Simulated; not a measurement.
System: WC (Fm-3m, No. 225; start mp-13136; another space group than a measured phase of this formula). Method: r²SCAN (plane waves, PAW).

Excerpt of the program's output:

```
WARN output.stress: scf.convergence.dr2_threshold = 1e-7 eV (the SCF's general default) is looser than the 2e-10 eV advised for a printed stress (1e-10 eV for …
Relaxation: its limit of steps is 80 (relax.max_steps)
Crystal: 2 atoms, lattice volume = 20.373 Å³
Basis set: ecut = 560 eV, 609 PW (Γ), exchange–correlation on 72×72×72 points (27 copies of the dense FFT grid, shifted against one another)
Bands: 13, of which v1, the nominal top of the filled ones, is band 9 counted from 1 (8 counted from 0)
Symmetry: 48 space group operations
Space group: Fm-3m (ITA 225), of the structure as read, at distance tolerance 2.7e-5 Å
k-points: 328 of 10648
Functional: x = r2scan, c = r2scan; τ floored in thin density (d = 2e-4 eV/Å³)
SCF iter   1: F=—  HF=-10648.266069 eV  |F-HF|=—  |Δ(HF+E_count)|=         —  Δρ=6.80e-3  dr2=3.22e-3  dr2_τ=1.95e-1
SCF iter   2: F=—  HF=-10648.328153 eV  |F-HF|=—  |Δ(HF+E_count)|=   6.21e-2  Δρ=5.42e-3  dr2=3.45e-3  dr2_τ=2.06e-4
  ...
SCF 1 converged in 8 iterations: F = -10648.330469 eV  dr2 = 1.18e-8
relax step   1: F+E_penalty+E_count = -10648.33046900 eV  Δ(F+E_penalty+E_count) = +0.000e0 eV  max|allowed force component| = 2.393e-29 eV/Å  Δτ_max = 0.0000 Å  (8 SCF iters, accepted)
Crystal: 2 atoms, lattice volume = 20.373 Å³
Bands: 17, of which v1, the nominal top of the filled ones, is band 9 counted from 1 (8 counted from 0)
Initial density: handed on by an earlier stage of this run
SCF iter   1: F=—  HF=-10648.330469 eV  |F-HF|=—  |Δ(HF+E_count)|=         —  Δρ=7.52e-6  dr2=1.18e-8  dr2_τ=4.14e-10
SCF iter   2: F=-10648.330469 eV  HF=-10648.330469 eV  |F-HF|=1.90e-9  |Δ(HF+E_count)|=   1.16e-9  Δρ=4.80e-6  dr2=3.84e-9  dr2_τ=1.11e-9
SCF 2 converged in 2 iterations: F = -10648.330469 eV  dr2 = 3.84e-9
SCF converged after 2 iterations
Free energy (F): -10648.330469 eV
Internal energy: -10648.322240 eV  (E = F + TS)
E sigma→0 (E₀):  -10648.326354 eV
Fermi energy:    22.628536 eV
--- Forces (eV/Å), atoms counted from 1 ---
  atom   1  W     -0.00000000     0.00000000     0.00000000
  atom   2  C      0.00000000     0.00000000    -0.00000000
--- Stress (GPa, compression-positive) ---
        8.053993      -0.000000      -0.000000
       -0.000000       8.053993      -0.000000
        0.000000      -0.000000       8.053993
  P = ⅓ Tr σ = 8.0540 GPa (80.540 kbar)
```

**Question.** Write an input file that produces this run.

**Answer.** This is not unique; one that fits is 
Input:
```yaml
crystal:
  lattice:
    - [0.0, 2.167761187, 2.167761187]
    - [2.167761187, 0.0, 2.167761187]
    - [2.167761187, 2.167761187, 0.0]
  atoms:
    - { symbol: W, position: [0.0, 0.0, 0.0] }
    - { symbol: C, position: [0.5, 0.5, 0.5] }
basis:
  ecutwfc: 560
  ecutrho_ratio: 4
  xc_grid: 3
kpoints:
  mp_grid: { grid: [22, 22, 22] }
hamiltonian:
  xc: r2scan
  dispersion: none
  pseudopotentials: { kind: paw }
scf:
  occupations: { method: fermi_dirac, width: 0.05 }
output:
  forces: true
  stress: true
  eigenvalues: true
relax:
  f_tol: 0.004
  escape_saddle: false
  max_steps: 80
```

The cell is one volume of an energy–volume scan, off the minimum.

The PAW data were made under PBE.

Note: the run has no spin polarisation, so it can have missed a magnetic state. Note: the relaxation could not lower the start's symmetry, so the cell can be a saddle point above a distorted one.

It cost roughly 15 core-seconds of CPU time.

A start named mp-… is a Materials Project structure, which can be a computed phase never made.

The program is a quantum-chemistry and plane-wave code.
